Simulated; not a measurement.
Step 1 of the relaxation of Ge on the Al site (broken-bond start) in wurtzite AlN, charge −1: positions (Å) and forces (eV/Å). The numbers are results of PBE, PAW (plane waves to 420 eV), not measurements. Γ-point k-points, no spin polarisation. The relaxation began from host sites, with small random moves. Other starts of this defect can end lower.

```
192
Lattice="12.5210 0.0000 0.0000 0.0000 10.8435 0.0000 0.0000 0.0000 15.0545" Properties=species:S:1:pos:R:3:forces:R:3 pbc="T T T"
Ge     0.0102     1.8395     4.1036    0.1339    0.6021    5.9239
Al     0.0467     3.6096     2.4575   -1.0007    1.8252   -0.8814
Al     1.5459     0.9022     2.4381    2.0905   -0.8306   -0.8443
Al     1.5121     4.4902     5.0035    1.2770    0.3916    0.6773
N     -0.0370     1.7690     1.9293    0.6443    0.5509   -2.6314
N     -0.0572     3.6330     4.4097    0.7186    2.1934   -0.2183
N      1.5469     0.9513     4.3779    1.8345   -2.1575   -0.1956
N      1.5698     4.5117     1.8963    0.0949    0.0168   -0.0187
Al     0.0083     1.8066    10.0256   -0.1222    0.0277   -0.9441
Al    -0.0370     3.6191     7.4661    1.2701   -1.8798    0.4908
Al     1.6157     0.8842     7.4873   -2.3255    1.1078    0.6608
Al     1.5595     4.5211    10.0286   -0.1150   -0.3190   -0.3585
N      0.0332     1.7846     6.9639   -0.0932    0.3810    0.3613
N     -0.0039     3.6184     9.4209    0.0673    0.3447    0.3686
N      1.5685     0.9124     9.4273    0.4100   -0.5408    0.4635
N      1.6164     4.4898     6.9331   -1.0614    0.7488   -0.5266
Al    -0.0050     1.8122    15.0459   -0.1270   -0.2979   -1.1316
Al    -0.0051     3.6196    12.5365    0.1526   -0.1339   -0.4239
Al     1.5575     0.9016    12.5269    0.1635   -0.0402   -0.0735
Al     1.5662     4.5272    15.0402    0.1335   -0.1341   -0.3612
N     -0.0001     1.7986    11.9409    0.0049    0.2592    0.1770
N      0.0028     3.6130    14.4381   -0.0359    0.1548    0.5107
N      1.5611     0.9010    14.4539    0.0338    0.0593    0.1195
N      1.5724     4.5125    11.9384   -0.1555    0.1342    0.1887
Al     0.0090     7.2288     5.0037   -0.0875   -0.5007    0.2569
Al     0.0030     9.0354     2.5033   -0.2543   -0.1530   -0.1605
Al     1.5617     6.3266     2.4867    0.2391    0.1065    0.2989
Al     1.5077     9.9549     5.0130    0.7347   -0.2405    0.2051
N      0.0084     7.2255     1.8998   -0.1664    0.0437   -0.0146
N     -0.0503     9.0071     4.4239    0.9235    0.6759   -0.4223
N      1.5732     6.3221     4.4116   -0.2550   -0.1887   -0.2758
N      1.5663     9.9433     1.9091   -0.2003   -0.0589   -0.0527
Al    -0.0060     7.2228    10.0199    0.1550    0.2018   -0.0291
Al    -0.0022     9.0356     7.5217   -0.3482    0.2730    0.0465
Al     1.5572     6.3214     7.5149    0.1845   -0.3336   -0.0662
Al     1.5673     9.9317    10.0249   -0.1117    0.5186   -0.2489
N     -0.0074     7.2294     6.9142    0.1509   -0.0824    0.0149
N      0.0071     9.0326     9.4245   -0.1175   -0.1380    0.2538
N      1.5605     6.3221     9.4350    0.0376    0.1648   -0.0803
N      1.5222     9.9810     6.9138    0.7888   -1.4239   -0.2280
Al    -0.0085     7.2261    15.0397    0.1506   -0.0288   -0.1051
Al    -0.0084     9.0338    12.5289    0.1639    0.1287   -0.1063
Al     1.5571     6.3253    12.5353    0.1724   -0.0783   -0.1998
Al     1.5562     9.9391    15.0394    0.1483   -0.0750   -0.1557
N      0.0036     7.2360    11.9338   -0.1737   -0.1640    0.1650
N     -0.0077     9.0334    14.4496    0.1795   -0.0885   -0.0380
N      1.5724     6.3231    14.4419   -0.2584    0.1306    0.2216
N      1.5690     9.9373    11.9295   -0.1856   -0.0952    0.3109
Al     3.1055     1.7532     5.0108    0.7012    1.0656    0.6629
Al     3.1328     3.6070     2.4904    0.4197    0.1234    0.2705
Al     4.6945     0.9124     2.4937    0.2109   -0.2065   -0.0581
Al     4.6877     4.5140     5.0061    0.4723    0.2652    0.1539
N      3.1281     1.8052     1.8924   -0.2781   -0.0229    0.0871
N      3.1901     3.6110     4.4091   -1.6743   -0.5734   -0.1313
N      4.6993     0.9118     4.4077   -0.1939   -0.3198   -0.0955
N      4.7036     4.5190     1.8975   -0.2135   -0.0057   -0.0741
Al     3.1253     1.8149    10.0218   -0.1504   -0.1285   -0.1624
Al     3.1383     3.6107     7.5114    0.0329   -0.2115    0.2221
Al     4.7025     0.9072     7.5090   -0.1503   -0.0723    0.2054
Al     4.6955     4.5241    10.0153   -0.1181   -0.1991    0.0774
N      3.1044     1.7899     6.9706    1.4514    0.3077   -1.1742
N      3.1312     3.6208     9.4215    0.1521    0.0622    0.2839
N      4.6906     0.9009     9.4352    0.2365    0.0759   -0.0917
N      4.6982     4.5258     6.9164    0.0855   -0.0919    0.0733
Al     3.1314     1.8118    15.0480    0.0522   -0.1113   -0.4088
Al     3.1284     3.6084    12.5248    0.1098    0.0646    0.0363
Al     4.6958     0.9125    12.5314   -0.2060   -0.1798    0.0177
Al     4.7027     4.5155    15.0359   -0.1013    0.0166   -0.0061
N      3.1224     1.8040    11.9407    0.1181    0.0753    0.0893
N      3.1250     3.6114    14.4528    0.0472    0.0970   -0.0196
N      4.6905     0.8997    14.4526    0.0640    0.0935    0.0067
N      4.7037     4.5144    11.9363   -0.1820    0.1181    0.0332
Al     3.1310     7.2209     5.0075    0.1311    0.0091   -0.1037
Al     3.1267     9.0361     2.5032    0.1967   -0.0915    0.1213
Al     4.7034     6.3282     2.4976   -0.2038   -0.0512    0.0043
Al     4.6984     9.9380     4.9957   -0.2243    0.0522    0.1896
N      3.1225     7.2330     1.9021    0.0681   -0.0971   -0.0902
N      3.1281     9.0353     4.4187   -0.5141    0.2479   -0.0857
N      4.7010     6.3227     4.4039    0.0108    0.1150    0.1139
N      4.6963     9.9305     1.9012   -0.1294    0.2363    0.0816
Al     3.1225     7.2330    10.0199    0.0207   -0.1589    0.0879
Al     3.1347     9.0287     7.5105   -0.4048    0.2627   -0.2040
Al     4.7026     6.3304     7.5119   -0.2082   -0.1323   -0.0150
Al     4.6986     9.9373    10.0142   -0.0856    0.0915    0.1514
N      3.1285     7.2280     6.9104    0.0030    0.0282    0.1850
N      3.1250     9.0304     9.4245    0.1621    0.0223   -0.0312
N      4.6869     6.3229     9.4279    0.1831    0.2073   -0.0227
N      4.6989     9.9315     6.9170    0.0324    0.1098   -0.0400
Al     3.1284     7.2378    15.0417    0.1602   -0.1281   -0.0708
Al     3.1272     9.0400    12.5237    0.0985   -0.0073    0.0529
Al     4.6965     6.3342    12.5316    0.0429   -0.2385   -0.0524
Al     4.6893     9.9335    15.0391    0.1367    0.1729    0.0273
N      3.1331     7.2253    11.9453   -0.1399    0.0942   -0.1159
N      3.1380     9.0403    14.4436   -0.3560   -0.0301    0.0736
N      4.6940     6.3202    14.4395   -0.0104    0.1253    0.1785
N      4.6961     9.9438    11.9452    0.0186   -0.0459   -0.1698
Al     6.2529     1.8055     4.9995    0.0682    0.3079    0.0711
Al     6.2632     3.6230     2.4953   -0.0685   -0.1479    0.1643
Al     7.8266     0.9124     2.4937   -0.1805   -0.3147   -0.0965
Al     7.8184     4.5140     5.0006   -0.3761    0.2524    0.2807
N      6.2680     1.8115     1.8993   -0.1363    0.0007    0.0045
N      6.2586     3.6213     4.4162   -0.0320   -0.1920   -0.1781
N      7.8267     0.8951     4.4096   -0.3440   -0.0541   -0.2994
N      7.8192     4.5116     1.9027    0.2402    0.1568   -0.1294
Al     6.2642     1.8156    10.0219   -0.0457   -0.2683   -0.0811
Al     6.2604     3.6164     7.5043    0.0255    0.0304    0.0985
Al     7.8304     0.9077     7.5067   -0.0842   -0.1325    0.2780
Al     7.8230     4.5169    10.0136    0.2650   -0.1360    0.2131
N      6.2617     1.8118     6.9118   -0.1052   -0.1222   -0.0383
N      6.2662     3.6172     9.4349   -0.1335    0.0215   -0.2147
N      7.8262     0.9036     9.4193   -0.1497   -0.0438    0.3277
N      7.8209     4.5142     6.9124    0.1024    0.1257    0.1557
Al     6.2644     1.8097    15.0325   -0.1277   -0.0977    0.1172
Al     6.2545     3.6085    12.5281    0.1858    0.1813    0.0066
Al     7.8295     0.9094    12.5256   -0.0207    0.0126    0.0587
Al     7.8321     4.5240    15.0429   -0.1642   -0.2378   -0.0862
N      6.2522     1.8038    11.9391    0.2008    0.0583    0.0084
N      6.2583     3.6063    14.4453    0.1353    0.1650   -0.0115
N      7.8255     0.9129    14.4483    0.0606   -0.2405   -0.0382
N      7.8256     4.5253    11.9422    0.0200   -0.1398   -0.0277
Al     6.2678     7.2330     5.0076   -0.0948   -0.2646   -0.0980
Al     6.2596     9.0412     2.5023    0.1258   -0.1308   -0.2095
Al     7.8318     6.3255     2.5014   -0.1582   -0.0350   -0.0823
Al     7.8258     9.9419     5.0127    0.2156   -0.2071    0.0210
N      6.2546     7.2244     1.8957    0.2005    0.1289    0.1559
N      6.2577     9.0295     4.4055    0.1171    0.1861    0.1068
N      7.8295     6.3177     4.4105   -0.0557    0.2026   -0.0528
N      7.8331     9.9383     1.8962   -0.0972    0.1008    0.1166
Al     6.2655     7.2267    10.0150   -0.1710    0.0279    0.1845
Al     6.2693     9.0372     7.5112   -0.0650   -0.0141   -0.0002
Al     7.8173     6.3241     7.5161    0.2322   -0.1905   -0.0625
Al     7.8328     9.9351    10.0197   -0.1520    0.2075   -0.0862
N      6.2659     7.2228     6.9150   -0.0596    0.1976    0.0783
N      6.2575     9.0323     9.4210    0.1269   -0.0293    0.0934
N      7.8261     6.3206     9.4356    0.0099    0.1170   -0.1240
N      7.8320     9.9376     6.9252   -0.3249   -0.0373   -0.1300
Al     6.2574     7.2268    15.0484    0.0063    0.0286   -0.2012
Al     6.2637     9.0439    12.5344   -0.1034   -0.0235   -0.0466
Al     7.8307     6.3326    12.5298   -0.2237   -0.2146    0.0473
Al     7.8322     9.9340    15.0417   -0.1422    0.1524   -0.0131
N      6.2597     7.2340    11.9445    0.1062    0.0593   -0.1551
N      6.2547     9.0426    14.4499    0.1832   -0.1452   -0.0008
N      7.8252     6.3177    14.4503    0.0075    0.2085   -0.0508
N      7.8281     9.9478    11.9349   -0.0345   -0.1094    0.0869
Al     9.3439     1.7992     4.9674    0.7924    0.4992    1.4455
Al     9.3964     3.6148     2.4878   -0.3407    0.1280    0.1816
Al    10.9643     0.9427     2.5395   -2.6673   -2.1650   -2.4098
Al    10.9881     4.5687     5.0084   -1.4004   -0.5141    0.7871
N      9.3943     1.8001     1.9058    0.2057    0.1582    0.1999
N      9.3360     3.6391     4.4061    1.3999   -0.5426   -0.1073
N     11.0136     0.8908     4.4006   -2.5463   -0.3303    0.2020
N     10.9477     4.5204     1.9034    0.5725   -0.2409   -0.1316
Al     9.3980     1.8091    10.0272    0.1218   -0.1924   -0.4146
Al     9.3977     3.6120     7.5183   -0.3667   -0.5248    0.0921
Al    11.0138     0.8903     7.5044    0.1750    0.8769   -0.1046
Al    10.9599     4.5134    10.0157    0.1514   -0.0855   -0.1669
N      9.3701     1.7829     6.9702    0.5061    0.3890   -1.2455
N      9.3975     3.6100     9.4315   -0.2628    0.2307    0.1536
N     10.9557     0.8986     9.4211   -0.1507   -0.1550    0.7489
N     10.9458     4.4897     6.9713   -0.2845    1.1764   -1.1254
Al     9.3905     1.7985    15.0421    0.0607    0.0727   -0.1256
Al     9.3967     3.6081    12.5286   -0.1390    0.2330   -0.0786
Al    10.9610     0.9095    12.5268   -0.1464   -0.0701   -0.0044
Al    10.9499     4.5203    15.0339    0.0093   -0.1100   -0.0040
N      9.3921     1.8148    11.9412   -0.0275   -0.1209    0.0206
N      9.3955     3.6077    14.4488   -0.0512    0.0648    0.0545
N     10.9561     0.9130    14.4470   -0.0473   -0.2218   -0.0071
N     10.9595     4.5177    11.9291   -0.0908    0.0956    0.2748
Al     9.3903     7.2240     4.9966   -0.0331    0.3044    0.1795
Al     9.3990     9.0372     2.4983   -0.1636   -0.0176    0.0551
Al    10.9526     6.3304     2.4883   -0.0645    0.0732    0.0979
Al    10.9965     9.9833     4.9948   -1.2039   -1.1348    1.2503
N      9.3845     7.2318     1.8954    0.1683   -0.0988   -0.0133
N      9.3919     9.0450     4.4068    0.2386    0.1248    0.0647
N     10.9608     6.3333     4.4100   -0.0159    0.2030   -0.2678
N     10.9568     9.9308     1.8987    0.2581    0.5266    0.2513
Al     9.3979     7.2249    10.0186   -0.0799    0.0685    0.0538
Al     9.3847     9.0389     7.5191    0.0126   -0.1337    0.0261
Al    10.9494     6.3312     7.5113    0.0388   -0.2362    0.1685
Al    10.9509     9.9368    10.0289    0.2077    0.2992   -0.2830
N      9.3903     7.2204     6.9229   -0.1588    0.0813   -0.1142
N      9.3902     9.0345     9.4370   -0.0968   -0.2077    0.0401
N     10.9599     6.3336     9.4305   -0.1464   -0.0872   -0.0126
N     10.9177     9.9337     6.9651    0.7300   -0.2665   -0.9772
Al     9.3918     7.2244    15.0327   -0.1616    0.0597    0.1213
Al     9.3821     9.0356    12.5336    0.1859    0.1327   -0.0305
Al    10.9491     6.3288    12.5265    0.2094   -0.1459   -0.0767
Al    10.9625     9.9339    15.0397   -0.1327    0.3135    0.0345
N      9.3904     7.2253    11.9457    0.0069    0.1530   -0.1131
N      9.3964     9.0343    14.4530   -0.0567   -0.0342   -0.1277
N     10.9491     6.3205    14.4439    0.1485    0.0578    0.0236
N     10.9554     9.9448    11.9446   -0.0864   -0.1821    0.0669
```

The cell's energy here lies 5.44 eV above the relaxed end, reached after 15 steps.
